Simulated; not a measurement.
The Bader charge of O in a series of structures.

Cell A: Li2O (anti-fluorite, Fm-3m), 3 atoms in the cell, k-point mesh 12×12×12 on the run's own vectors.
Space group Fm-3m (No. 225); a = b = c = 4.626 Å, α = β = γ = 90.00°

```tsv
atom	site	symmetry	x	y	z
Li	8c	-43m	0.2500	0.2500	0.2500
O	4a	m-3m	0.0000	0.0000	0.0000
```
(The calculation used a cell of 3 atoms; values per cell refer to that cell.)

Cell B: Ag2O (Pn-3m), 6 atoms in the cell; with PBE a very small gap on this mesh, with levels at its edges partly filled only by the smearing, k-point mesh 8×8×8 on the run's own vectors.
```
CELL_PARAMETERS angstrom
      4.81214     0.00000     0.00000
      0.00000     4.81214     0.00000
      0.00000     0.00000     4.81214
ATOMIC_POSITIONS crystal
  Ag 0.25000 0.25000 0.75000
  Ag 0.25000 0.75000 0.25000
  Ag 0.75000 0.75000 0.75000
  Ag 0.75000 0.25000 0.25000
  O  0.00000 0.00000 0.00000
  O  0.50000 0.50000 0.50000
```

Computed with an electronic-structure code (plane waves, PAW), the program's default PAW set, cutoff 420 eV. The structures are at rest with PBE. Neutral cells; Fermi-Dirac smearing of at most 0.05 eV in the solids, energies taken to zero width. Cells are local rest points, mostly with their start's symmetry. A dispersion term ran beside these levels; it doesn't touch the electrons. Electrons of density maxima off the nuclei are shared among the atoms. Mean over the atoms, with the range where they differ; positive means electrons lost.

Q: What does PBE give for the Bader charge of O of each cell (e)?

A: 
| cell | PBE |
|---|---|
| A | -1.71 |
| B | -0.95 |

With PBE the value of B exceeds that of A by 0.76 e.

The program is a quantum-chemistry and plane-wave code.
